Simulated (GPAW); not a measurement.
Troubleshooting GPAW: a failed run on CdTe (F-43m, 2 atoms in the cell). The aim is a self-consistent single point with DFT PBE, plane waves, GPAW PAW datasets PBE (gpaw-data 1.0.1).

Cell that was meant: a = 4.6820 Å, b = 4.6820 Å, c = 4.6820 Å, α = 60.00°, β = 60.00°, γ = 60.00°.

Part of the input:

```python
from ase.units import GPa
from gpaw import GPAW, PW

atoms = Atoms(['Cd', 'Te', 'Cd'],
              cell=[[0.000000, 3.310669, 3.310669],
                    [3.310669, 0.000000, 3.310669],
                    [3.310669, 3.310669, 0.000000]],
              scaled_positions=[[0.000000, 0.000000, 0.000000],
                                [0.250000, 0.250000, 0.250000],
                                [0.071008, 0.065404, -0.113950]],
              pbc=True)

calc = GPAW(mode=PW(600),
```

The program printed (abridged):

```
Input parameters:
  convergence: {bands: -6,
                forces: 0.001}
  kpts: [9 9 9]
  maxiter: 120
  mode: {ecut: 600.0,
         name: pw}
  nbands: -8
  occupations: {name: methfessel-paxton,
                order: 0,
                width: 0.05}
  symmetry: {symmorphic: False,
             tolerance: 0.0005}
  xc: PBE

species:
  Cd:
   [... lines left out ...]
  Cutoff energy: 600.000 eV
  Number of coefficients (min, max): 2397, 2442
  Pulay-stress correction: 0.000000 eV/Ang^3 (de/decut=0.000000)

Occupation numbers: Methfessel-Paxton:
  width: 0.0500  # eV
  order: 0

Eigensolver

Densities:
  Coarse grid: 27*27*27 grid
  Fine grid: 54*54*54 grid
  Total Charge: 0.000000

Density mixing:
  Method: separate
  Backend: pulay
  Linear mixing parameter: 0.05
  old densities: 5
  Damping of long wavelength oscillations: 50

Hamiltonian:
  XC and Coulomb potentials evaluated on a 54*54*54 grid
  External potential:
    NoExternalPotential

XC parameters: PBE with 2 nearest neighbor stencil

Number of atoms: 3
Number of atomic orbitals: 22
Number of bands in calculation: 23
Number of valence electrons: 30
Bands to converge: 17

Density initialized from atomic densities
  22 bands from LCAO basis set
  1 band from random numbers

Atomic positions and initial magnetic moments

Positions:
   0 Cd     0.000000    0.000000    0.000000    ( 0.0000,  0.0000,  0.0000)
   1 Te     1.655334    1.655334    1.655334    ( 0.0000,  0.0000,  0.0000)
   2 Cd    -0.160720   -0.142167    0.451615    ( 0.0000,  0.0000,  0.0000)

Unit cell:
           periodic     x           y           z      points  spacing
  1. axis:    yes    0.000000    3.310669    3.310669    27     0.1416
  2. axis:    yes    3.310669    0.000000    3.310669    27     0.1416
  3. axis:    yes    3.310669    3.310669    0.000000    27     0.1416

  Lengths:   4.681993   4.681993   4.681993
  Angles:   60.000000  60.000000  60.000000

Effective grid spacing dv^(1/3) = 0.1545

Traceback (most recent call last):
   [... frames left out ...]
numpy.linalg.LinAlgError: The leading minor of order 34 of B is not positive definite. The factorization of B could not be completed and no eigenvalues or eigenvectors were computed.

The above exception was the direct cause of the following exception:

Traceback (most recent call last):
   [... frames left out ...]
ValueError: Too few plane waves or grid points
```

Q: From the messages shown, name the fault and mend the input.

A: The fault is one atom entered twice; here the program stops on it instead of giving results. To fix it, remove the duplicate atom. The program stopped with an error.

The sound input it was made from differs as follows (other fixes are possible):
```diff
-atoms = Atoms(['Cd', 'Te', 'Cd'],
+atoms = Atoms(['Cd', 'Te'],
-                                [0.250000, 0.250000, 0.250000],
-                                [0.071008, 0.065404, -0.113950]],
+                                [0.250000, 0.250000, 0.250000]],
```

With that input, the run converged in 16 iterations: free energy E − TS (from the program's reference atoms) -5.0784 eV; top of the valence band (on the code's own zero) 3.08 eV; gap on the k-point mesh 0.58 eV; pressure -0.36 GPa (DFT PBE, plane waves, GPAW PAW datasets PBE (gpaw-data 1.0.1)).

On the sound input: the starting cell comes from a database of computed structures (which also holds hypothetical and non-ambient phases and stackings), without a prior relaxation at this level. Its lattice was rescaled by a random factor within 2.5 % of one. Spin-orbit coupling is off.
